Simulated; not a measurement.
Start from PbTiO$_{3}$ (space group P4mm, No. 99; a = 3.8391 Å, c = 4.7815 Å).

The values are results of plane-wave PAW DFT at the PBE level (unnamed code 420 eV), without spin-orbit coupling, not measurements.

For the base:

| Item | Value |
|---|---|
| Largest site moment | 0.00 μB |
| Density | 7.14 g/cm³ |
| Magnetic state | not spin-polarised |
| Shortest interatomic distance | 174.0 pm |

Modification: full substitution Ti → V, then cell and atoms are relaxed.

Tabulated Pauling electronegativity and covalent radius: Ti 1.54, 1.60 Å; V 1.63, 1.53 Å.

**Question.** Estimate the effect on the largest site moment.

**Answer.** The largest site moment goes from zero to 0.68 μB.

**Question.** What happens to the density?

**Answer.** The density drops by 0.13 g/cm³, from 7.14 g/cm³ to 7.01 g/cm³.

**Question.** What does the calculation give for the magnetic state after the change?

**Answer.** The magnetic state becomes ferromagnetic (base: not spin-polarised).

**Question.** Estimate the effect on the shortest interatomic distance.

**Answer.** The shortest interatomic distance shrinks by 8.95 pm, from 174.0 pm to 165.0 pm.

The magnetic state is the one reached from the starting moments; the real material's order can differ, and small cells can't hold many antiferromagnetic ones. No phonon test of stability was made. No Hubbard U is applied, and correlation can decide whether such a compound is a metal. Spin-polarised in the final run: VPbO3; the other runs are not.
